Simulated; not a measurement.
**A computed series for Mg: response to strain**

Base system: Mg in the hcp (Mg type) structure (space group P6_3/mmc, No. 194; a = 3.1952 Å, c = 5.1966 Å; relaxed with 0.1 eV smearing). Axes: x lies along a and z along c of the hexagonal cell.

Strains are applied to the cell and any free atomic positions relax.

Calculations: PBE (plane waves to 420 eV, PAW, no spin-orbit coupling).

Candidates:
(a) uniaxial strain ε_zz = +1.87 %
(b) tensor shear ε_xz = +0.56 %
(c) isotropic strain +2.99 %

Notes on the quantities. energy relative to the base: free energy F.

Q: Order them by energy relative to the base, lowest first.

A: (b) tensor shear ε_xz = +0.56 % (+0.2 meV/atom), (a) uniaxial strain ε_zz = +1.87 % (+1.6 meV/atom), (c) isotropic strain +2.99 % (+19 meV/atom)

No phonon test of stability was made.

The program is a code for electronic structure.
